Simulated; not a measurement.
# Response to strain in Mo

Consider Mo in the bcc (W type) structure (space group Im-3m, No. 229; relaxed with 0.1 eV smearing).

```xyz
1
Lattice="-1.5755 1.5755 1.5755 1.5755 -1.5755 1.5755 1.5755 1.5755 -1.5755" Properties=species:S:1:pos:R:3 pbc="T T T"
Mo     0.0000     0.0000     0.0000
```

Cartesian axes are those of the cell as printed.

Strains are applied to the cell and any free atomic positions relax.

Calculations: Kohn–Sham DFT with the r2SCAN functional, run with PAW and 500 eV plane waves, no SOC.

Notes on the quantities. pressure: mean of the normal stresses, compression positive.

```csv
variant,pressure,shortest interatomic distance
base,0.0 GPa,2.729 Å
uniaxial strain ε_zz = +0.50 %,-1.3 GPa,[?]
uniaxial strain ε_zz = +1.00 %,-2.6 GPa,2.738 Å
uniaxial strain ε_zz = +1.50 %,-3.9 GPa,2.743 Å
uniaxial strain ε_zz = +2.00 %,-5.1 GPa,2.747 Å
uniaxial strain ε_zz = +2.50 %,-6.3 GPa,[?]
uniaxial strain ε_zz = +3.00 %,-7.4 GPa,2.756 Å
```

Q: Complete the table.

A: 
- uniaxial strain ε_zz = +0.50 %, shortest interatomic distance: 2.733 Å
- uniaxial strain ε_zz = +2.50 %, shortest interatomic distance: 2.752 Å

No phonon test of stability was made. The final runs are not spin-polarised.
